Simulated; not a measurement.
A working input for a (101) slab of Pt (cut from a parent of space group no. 225; 12 atoms in the cell) (DFT, PBE, plane waves, PAW files):

Input:
```yaml
# Pt
crystal:
  lattice:
    - [3.991651, 0.000000, 0.000000]
    - [0.000000, 5.645046, 0.000000]
    - [0.000000, 0.000000, 22.970600]
  atoms:
    - { symbol: Pt, position_ang: [0.000000, 2.587311, 9.394194] }
    - { symbol: Pt, position_ang: [1.995826, 1.176049, 7.999994] }
    - { symbol: Pt, position_ang: [0.000000, 5.409834, 9.394194] }
    - { symbol: Pt, position_ang: [1.995826, 3.998572, 7.999994] }
    - { symbol: Pt, position_ang: [0.000000, 5.409834, 12.182389] }
    - { symbol: Pt, position_ang: [1.995826, 3.998572, 10.788303] }
    - { symbol: Pt, position_ang: [0.000000, 2.587311, 12.182389] }
    - { symbol: Pt, position_ang: [1.995826, 1.176049, 10.788303] }
    - { symbol: Pt, position_ang: [0.000000, 2.587311, 14.970606] }
    - { symbol: Pt, position_ang: [1.995826, 1.176049, 13.576497] }
    - { symbol: Pt, position_ang: [0.000000, 5.409834, 14.970606] }
    - { symbol: Pt, position_ang: [1.995826, 3.998572, 13.576497] }
kpoints:
  mp_grid: { grid: [5, 4, 1] }
hamiltonian:
  xc: pbe
  pseudopotentials: { paw: { folder: ./paw }, kind: paw }
scf:
  occupations: { method: cold, width: 0.2 }
output:
  forces: true
  eigenvalues: true
  stress: true
```

The run converged in 12 iterations: free energy E − TS (on the zero of these files) -150290.5943 eV; Fermi level (on the code's own zero) 4.58 eV; pressure averaged over the cell with its vacuum -3.42 GPa; largest force (vector length) 0.852 eV/Å. Each of these slips is then made, one at a time:

(1)
```diff
+  max_iter: 40
+  convergence: { dr2_threshold: 1.0e-22 eV }
```

(2)
```diff
-  mp_grid: { grid: [5, 4, 1] }
+  mp_grid: { grid: [5, 4, 6] }
```

### Question
What happens in each case?

### Answer

(1) A threshold far tighter than needed, beside a limit on iterations. The run converged in 28 iterations, and against the sound input the free energy is nearly the same (within 1 meV/atom) and the largest force stays at 0.852 eV/Å. It cost iterations: the sound input took 12.

(2) K-points along the vacuum direction. The run converged in 12 iterations, and against the sound input the free energy hardly moves (within 1 meV/atom) and the largest force stays at 0.852 eV/Å.

The starting cell comes from a database of computed structures (which also holds hypothetical and non-ambient phases and stackings), without a prior relaxation at this level. The slab is cut from that crystal, and its faces are unrelaxed. Its lattice was rescaled in the plane by a random factor within 2.5 % of one. Spin polarisation is off.

Left out of this page: 3 runs of the series outside the window shown, repeating another row's setting, or not comparable; 2 runs of the series stopped by limits of time or memory.
